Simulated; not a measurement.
## A computed series for Be: response to strain

Base system: Be in the hcp (Mg type) structure (space group P6_3/mmc, No. 194; a = 2.263 Å, c = 3.566 Å; relaxed with 0.1 eV smearing). Axes: x lies along a and z along c of the hexagonal cell.

Strains are applied to the cell and any free atomic positions relax.

All numbers come from PBE, PAW, 420 eV (spin-orbit coupling left out).

Notes on the quantities. energy relative to the base: free energy F; pressure: mean of the normal stresses, compression positive.

```json
[
 {"change": "base", "energy relative to the base": "0 meV/atom", "pressure": "0.0 GPa", "shortest interatomic distance": "2.211 Å"},
 {"change": "uniaxial strain ε_zz = −3.00 %", "energy relative to the base": "+8.8 meV/atom", "pressure": "4.4 GPa", "shortest interatomic distance": "2.168 Å"},
 {"change": "uniaxial strain ε_zz = −2.50 %", "energy relative to the base": "+6.1 meV/atom", "pressure": "3.6 GPa", "shortest interatomic distance": "?"},
 {"change": "uniaxial strain ε_zz = −2.00 %", "energy relative to the base": "+3.9 meV/atom", "pressure": "2.9 GPa", "shortest interatomic distance": "2.182 Å"},
 {"change": "uniaxial strain ε_zz = −1.00 %", "energy relative to the base": "+1.0 meV/atom", "pressure": "1.4 GPa", "shortest interatomic distance": "2.196 Å"},
 {"change": "uniaxial strain ε_zz = −0.50 %", "energy relative to the base": "+0.2 meV/atom", "pressure": "0.7 GPa", "shortest interatomic distance": "?"},
 {"change": "uniaxial strain ε_zz = +1.00 %", "energy relative to the base": "+0.9 meV/atom", "pressure": "-1.3 GPa", "shortest interatomic distance": "?"},
 {"change": "uniaxial strain ε_zz = +1.50 %", "energy relative to the base": "+2.1 meV/atom", "pressure": "-1.9 GPa", "shortest interatomic distance": "2.232 Å"},
 {"change": "uniaxial strain ε_zz = +2.50 %", "energy relative to the base": "+5.6 meV/atom", "pressure": "-3.1 GPa", "shortest interatomic distance": "2.247 Å"},
 {"change": "uniaxial strain ε_zz = +3.00 %", "energy relative to the base": "+8.1 meV/atom", "pressure": "-3.7 GPa", "shortest interatomic distance": "?"}
]
```

Task: What belongs in the blanks?

Result: 
- uniaxial strain ε_zz = −2.50 %, shortest interatomic distance: 2.175 Å
- uniaxial strain ε_zz = −0.50 %, shortest interatomic distance: 2.203 Å
- uniaxial strain ε_zz = +1.00 %, shortest interatomic distance: 2.225 Å
- uniaxial strain ε_zz = +3.00 %, shortest interatomic distance: 2.254 Å

Stability against distortions was not tested.
